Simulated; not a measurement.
Base system: Si (space group Ia-3, No. 206).

```
Si
1.0
   -3.32932     3.32932     3.32932
    3.32932    -3.32932     3.32932
    3.32932     3.32932    -3.32932
Si
8
Cartesian
  0.67569   0.67569   0.67569
 -0.67569   2.65363   0.67569
  0.67569  -0.67569   2.65363
  2.65363   0.67569  -0.67569
  2.65363   2.65363   2.65363
  0.67569   4.00501  -0.67569
 -0.67569   0.67569   4.00501
  4.00501  -0.67569   0.67569
```

Cartesian axes are those of the cell as printed.

Level of theory: PBE/PAW, spin-orbit coupling left out.

For the base:

The pressure is 0.0 GPa.

Now apply this change: strain tensor (xx, yy, zz, yz, xz, xy) = (−0.56, −0.87, +0.88, +0.10, −1.10, −0.19) %; the atoms relax in the strained cell.

Q: Predict the new pressure.

A: The pressure (mean of the normal stresses, compression positive) goes from zero to 0.5 GPa.

Q: Estimate the effect on the largest internal atomic displacement.

A: The largest internal atomic displacement comes out as 0.019 Å.

Q: Estimate the effect on the energy relative to the base.

A: The energy increases by 3.2 meV/atom.

Stability against distortions was not tested. This is not the structure that Si has at room temperature and ambient pressure.
